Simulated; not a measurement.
S vacancy in TiS2 (P-3m1) (start: the S site; 72-site cell, 4×3×3 shifted sampling), S-rich (Δμ(S) = 0.00 eV; only phases computed here count, sulfur as an isolated S8 molecule at 0 K). Computed with PBE-D3(BJ), PAW (plane waves to 420 eV). In charge state 0 (not spin-polarised) the formation energy is 2.04 eV; the host cell was not quite at rest, which can shift this value. The crystal has 3.70 × 10^22 S sites per cm³.

Q: Estimate the equilibrium concentration at 900 K in the dilute limit, leaving out vibrational entropy and degeneracy.

A: kT = 0.0776 eV; c = N exp(−E_f / kT) = 3.70 × 10^22 × exp(−26.3) ≈ 1 × 10^11 cm^-3. An error of 0.2 eV in E_f moves this by a factor of 13.
